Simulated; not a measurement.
The parent structure is GaN in the zinc blende structure (space group F-43m, No. 216; a = 4.549 Å). Axes: x, y, z lie along the cube axes.

All numbers come from PBE, no SOC.

Perturbation: the cell is stretched by 1.50 % along z with no lateral relaxation; the atoms relax in the strained cell.

**Question.** Predict the stress tensor and what it implies for the stiffness.

**Answer.** Stress of the strained cell less that of the base (GPa, compression positive):
```
  -1.86    0.00    0.00
   0.00   -1.86    0.00
   0.00    0.00   -3.75
```

Then −Δσ_ii/ε with ε = 0.0150 gives secant stiffness values (nonlinear terms included at this strain): C33 ≈ 250 GPa, C13 ≈ 124 GPa and C23 ≈ 124 GPa.

Stability against distortions was not tested. This is not the structure that GaN has at room temperature and ambient pressure.
